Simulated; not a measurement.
One thermal frame of CoSi2 (fluorite type), cell Co32Si64, with the crystal as the starting point [in the run: it stayed crystalline; mean temperature 309 K (target 300 K); density 4.91 g/cm³], 300 K, computed (plane waves, PAW) at several levels on the same positions and k-sampling (one point, (1/4, 1/4, 1/4)); no spin polarisation or spin-orbit coupling.

The frame comes from MD with PBE. The base level is PBE (cutoff 420 eV), whose static pressure on this k-sampling is -0.2 GPa. On the run's last frame a denser k-mesh moved the forces by 0.027 eV/Å rms, the static pressure by -0.16 GPa and the free energy by 2 meV/atom, which is about how far such values are converged. That check is the base level's. Differences between levels on one k-sampling err less than the absolute values. Cutoffs of the other levels: 500 eV for r2SCAN, the files' default (420 eV for most) otherwise. Volume per atom 12.97 Å³.

```
level   static pressure less the base's (GPa)  rms force change from the base (eV/Å)            cost
------  -------------------------------------  -------------------------------------  --------------
PBE                                         0                                      0          (base)
r2SCAN                                    ___                                   0.02  (not compared)
```

Q: What belongs in the gaps?

A: 
- r2SCAN, static pressure less the base's (GPa): -4.6

The program is a code for electronic structure.
